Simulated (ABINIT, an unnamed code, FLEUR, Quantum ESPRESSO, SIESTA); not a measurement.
# Code comparison for Tc2N (P6_3/mmc, 6 atoms in the cell)

Self-consistent single point.

```
CELL_PARAMETERS angstrom
      2.82470     0.00000     0.00000
     -1.41235     2.44626     0.00000
      0.00000     0.00000     9.68079
ATOMIC_POSITIONS crystal
  Tc 0.33333 0.66667 0.39245
  Tc 0.66667 0.33333 0.60755
  Tc 0.66667 0.33333 0.89245
  Tc 0.33333 0.66667 0.10755
  N  0.33333 0.66667 0.75000
  N  0.66667 0.33333 0.25000
```

Shared settings, as the unnamed code writes them: kpoints.mp_grid.grid = 4 4 1; scf.occupations.method = gaussian; scf.occupations.width = 0.1 eV. Potentials and cutoffs stand in the table.

```csv
code,model,pressure (GPa),largest force (eV/Å),cutoff
SIESTA,"LDA PW92, numerical atomic orbitals DZP, PseudoDojo LDA standard norm-conserving potentials (rewritten from UPF to PSML)",-5.91,0.855,grid 300 Ry
unnamed code,"LDA (PW92), PAW files",-12.31,1.115,default
FLEUR,"LDA (Perdew-Zunger), all-electron FLAPW (FLEUR), scalar-relativistic valence",–,1.157,Kmax 4.5 1/bohr
ABINIT,"LDA (PW92), norm-conserving pseudopotentials (PseudoDojo nc-sr-04 LDA standard)",-11.72,1.087,88 Ry
Quantum ESPRESSO,"LDA (PZ), GBRV 1.5 ultrasoft (LDA) pseudopotentials",-12.35,1.101,40 Ry
```

A dash marks a value that a program does not give, or that is left out as unsure.

On the unnamed code's run: spin polarisation is off.

The spread over the programs that give each value: pressure within 6.44 GPa; largest force within 0.302 eV/Å.

SIESTA uses small atom-centred bases, whose incompleteness enters pressures, forces and empty levels differently from a plane-wave cutoff. FLEUR treats all electrons, but the usual bases taken here (sphere radii, linearisation, local orbitals, empty states) were not tested for convergence, so the values are no reference for the others. The unnamed code's pressure is given at a fixed set of plane waves, as the other plane-wave codes print theirs; with its correction for the finite basis it is -12.24 GPa. The same LDA comes in different parametrisations, which differ slightly. In the pressure, SIESTA (by 6.40) lies more than 1 GPa from the median of the plane-wave programs. In the force vectors, SIESTA (by 0.246) lies more than 0.08 eV/Å from the median of the plane-wave programs.

On the base mesh (11 11 3) the same programs gave: the unnamed code pressure -12.46 GPa; Quantum ESPRESSO pressure -12.50 GPa; ABINIT pressure -11.87 GPa; SIESTA pressure -5.87 GPa.

The starting cell comes from a database of computed structures (which also holds hypothetical and non-ambient phases and stackings), without a prior relaxation at this level.

Left out of this page: Elk (not drawn, or without a comparable value).

Keys are those of the unnamed code.
